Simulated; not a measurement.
**InSe: strain tensor (xx, yy, zz, yz, xz, xy) = (+0.14, −0.53, −0.99, +1.58, −0.93, +0.71) %**

Base system: InSe in the beta-GaS type structure (space group P6_3/mmc, No. 194; a = 4.016 Å, c = 16.926 Å; layered, stacked along the Cartesian z axis). Axes: x lies along a and z along c of the hexagonal cell.

The change: strain tensor (xx, yy, zz, yz, xz, xy) = (+0.14, −0.53, −0.99, +1.58, −0.93, +0.71) %, atoms relaxed at fixed cell.

Computed with r2SCAN+rVV10, no spin-orbit coupling, earlier PAW set. Γ-centred 10×10×2 mesh, Fermi–Dirac width 0.05 eV.

| quantity | base | changed | shift |
|---|---|---|---|
| volume per atom | 29.56 Å³ | 29.14 Å³ | -0.42 Å³ |
| space group | P6_3/mmc (No. 194) | P-1 (No. 2) | – |
| shortest interatomic distance | 4.995 bohr | 4.982 bohr | -0.013 bohr |
| energy relative to the base (free energy F) | 0 meV/atom | +2.2 meV/atom | +2.2 meV/atom |
| pressure (mean of the normal stresses, compression positive) | 0.00 GPa | 0.42 GPa | +0.413 GPa |
| band gap | 0.85 eV | 0.82 eV | -0.037 eV |
| gap character | direct at Γ | direct at Γ | – |
| electron mass | 0.085 mₑ along c, 0.14 mₑ across (at Γ) | 0.079 mₑ along z, 0.14 mₑ across (at Γ) | – |
| valence-band top at Γ (three highest levels, from the VBM) | 0.00, -1.16, -1.16 eV | 0.00, -1.17, -1.21 eV | – |
| stress (xx, yy, zz, yz, xz, xy; compression positive) | – | (0.21, 0.50, 0.54, -0.27, 0.16, -0.31) GPa | – |

Final structure:

```
CELL_PARAMETERS angstrom
      4.02186     0.02831    -0.03715
     -1.98641     3.44557     0.07353
     -0.15657     0.26744    16.75893
ATOMIC_POSITIONS crystal
  In 0.34360 0.67793 0.66709
  In 0.65623 0.33498 0.16710
  In 0.65640 0.32207 0.33291
  In 0.34377 0.66502 0.83290
  Se 0.31884 0.67813 0.09141
  Se 0.68081 0.35782 0.59139
  Se 0.68116 0.32187 0.90859
  Se 0.31919 0.64218 0.40861
```

Masses are band curvatures over ±0.01 Å⁻¹ around the edge. No phonon test of stability was made. k-point labels follow each cell's own Brillouin zone.
